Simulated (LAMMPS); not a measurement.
Simulation of a wire of Ge (diamond structure), 30 Å across along [110] of the conventional cell, 2976 atoms, pulled at 1e+09 /s and 300 K to an engineering strain of 0.35.

Level of theory: classical MD, pair style tersoff, file SiCGe.tersoff (SiCGe.tersoff-Si(D)-Ge); code LAMMPS.

```yaml
Young's modulus (slope to 2 % strain): 140 GPa
stress_at_the_first_drop: 21 GPa
strain_at_the_first_drop: 0.32
largest_stress: 21 GPa
mean_stress_over_the_last_third: 16 GPa
cost: very roughly 20 core-minutes
```

Potential: file SiCGe.tersoff of the LAMMPS distribution; its header cites Tersoff, Phys Rev B, 39, 5566 (1989).

Caution: the potential's cutoff function between first and second neighbours stiffens stretched bonds, which raises strength and failure strain.

| engineering strain | engineering stress (GPa) |
|---|---|
| 0.002200 | 0.227 |
| 0.005700 | 0.679 |
| 0.009200 | 1.13 |
| 0.01270 | 1.68 |
| 0.01620 | 2.15 |
| 0.01970 | 2.61 |
| 0.02320 | 2.95 |
| 0.02670 | 3.35 |
| 0.03020 | 3.78 |
| 0.03370 | 4.25 |
| 0.03720 | 4.69 |
| 0.04070 | 5.03 |
| 0.04420 | 5.39 |
| 0.04770 | 5.77 |
| 0.05120 | 6.17 |
| 0.05480 | 6.52 |
| 0.05830 | 6.83 |
| 0.06180 | 7.17 |
| 0.06530 | 7.62 |
| 0.06880 | 7.89 |
| 0.07230 | 8.14 |
| 0.07580 | 8.54 |
| 0.07930 | 8.80 |
| 0.08280 | 9.05 |
| 0.08630 | 9.40 |
| 0.08980 | 9.68 |
| 0.09330 | 9.85 |
| 0.09680 | 10.2 |
| 0.1003 | 10.4 |
| 0.1038 | 10.7 |
| 0.1073 | 10.9 |
| 0.1108 | 11.1 |
| 0.1143 | 11.3 |
| 0.1178 | 11.5 |
| 0.1213 | 11.8 |
| 0.1248 | 11.9 |
| 0.1283 | 12.1 |
| 0.1318 | 12.3 |
| 0.1353 | 12.5 |
| 0.1388 | 12.7 |
| 0.1424 | 12.9 |
| 0.1459 | 13.0 |
| 0.1494 | 13.2 |
| 0.1529 | 13.3 |
| 0.1564 | 13.5 |
| 0.1599 | 13.7 |
| 0.1634 | 13.8 |
| 0.1669 | 14.0 |
| 0.1704 | 14.2 |
| 0.1739 | 14.3 |
| 0.1774 | 14.5 |
| 0.1809 | 14.6 |
| 0.1844 | 14.7 |
| 0.1879 | 14.9 |
| 0.1914 | 15.0 |
| 0.1949 | 15.1 |
| 0.1984 | 15.3 |
| 0.2019 | 15.4 |
| 0.2054 | 15.6 |
| 0.2089 | 15.6 |
| 0.2124 | 15.9 |
| 0.2159 | 15.9 |
| 0.2194 | 16.2 |
| 0.2229 | 16.2 |
| 0.2264 | 16.4 |
| 0.2300 | 16.5 |
| 0.2335 | 16.7 |
| 0.2370 | 16.7 |
| 0.2405 | 17.0 |
| 0.2440 | 17.1 |
| 0.2475 | 17.2 |
| 0.2510 | 17.3 |
| 0.2545 | 17.5 |
| 0.2580 | 17.8 |
| 0.2615 | 17.8 |
| 0.2650 | 18.1 |
| 0.2685 | 18.2 |
| 0.2720 | 18.4 |
| 0.2755 | 18.6 |
| 0.2790 | 18.7 |
| 0.2825 | 18.9 |
| 0.2860 | 19.1 |
| 0.2895 | 19.2 |
| 0.2930 | 19.5 |
| 0.2965 | 19.9 |
| 0.3000 | 19.8 |
| 0.3035 | 20.1 |
| 0.3070 | 20.6 |
| 0.3105 | 20.7 |
| 0.3140 | 20.9 |
| 0.3176 | 21.1 |
| 0.3211 | 21.0 |
| 0.3246 | 20.7 |
| 0.3281 | 17.7 |
| 0.3316 | 4.42 |
| 0.3351 | 0.317 |
| 0.3386 | 0.231 |
| 0.3421 | 0.345 |
| 0.3456 | 0.332 |
| 0.3491 | 0.397 |
